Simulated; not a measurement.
Where the default PAW files enter, the runs use the earlier of the program's two default sets.

Tunnelling through a barrier is set by its complex band structure: the current falls as exp(−2κd) with the smallest κ.

Here is the system:

```
LiTaO3
1.0
    5.13396     0.00000     0.00000
    2.56698     4.44614     0.00000
    2.56698     1.48205     4.60543
Li Ta O
2 2 6
Cartesian
  7.70094   4.44614   3.91305
  2.56698   1.48205   1.61034
  2.56698   1.48205   4.59793
  5.13396   2.96409   2.29521
  3.48529   2.76043   3.24918
  5.78192   4.49371   3.24918
  6.13467   1.63814   3.24918
  4.21565   4.24248   0.94646
  4.48600   1.52962   0.94646
  6.70023   3.12018   0.94646
```

Space group of this cell: R3c. The cell is taken as given; by r2SCAN its mean pressure is -1.0 GPa.

Transport runs along the normal of the first two printed cell vectors, the (001) plane of the conventional cell.

No gap correction and no spin-orbit coupling; mid-gap is the computed energy nearest the middle.

Compute, with r2SCAN, the band gap and the smallest decay constant κ at mid-gap.

Gap 4.36 eV on a 8×8×8 mesh; κ = 0.415 1/Å, at (0.083, 0.000) of the in-plane reciprocal vectors. At the zone centre the slowest state has κ = 0.44 1/Å.
